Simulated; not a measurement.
Band offset of AlN/GaN (10-10) on AlN by the potential line-up, from a (10-10) superlattice of 4 layers of AlN and 4 of GaN (both in the wurtzite type), in-plane lattice that of AlN; the cell holds Al8N16Ga8. Offsets are the edge of GaN less that of AlN.

Levels used, each named beside its values: PBE (plane waves to 420 eV, PAW); r2SCAN (plane waves to 500 eV, PAW); HSE06 (plane waves to 420 eV, PAW). Geometries and values that name no level are of the first. No spin–orbit coupling; PBE gaps are too small against experiment. Its k-point mesh 8×5×1, Fermi–Dirac width 0.01 eV. HSE06 ran on meshes of its own (5×4×1, 6×4×4); its edges and gaps are taken over the mesh and over extra points off it, mostly where PBE has its edges.

```tsv
quantity (eV)	AlN	GaN
valence edge over the bulk's mean potential (HSE06)	2.729	3.883
conduction edge over the same (HSE06)	8.110	7.096
```

The bulk GaN of the table is strained in plane to the lattice of AlN and relaxed along the normal. In the superlattice the mean electrostatic potential energy in GaN lies -0.304 eV against that in AlN (PBE).

Problem. Work out the offsets and the type of alignment.

Solution. Valence: 3.883 − (2.729) + (-0.304) = +0.85 eV. Conduction: 7.096 − (8.110) + (-0.304) = -1.32 eV. The junction is type I (straddling).
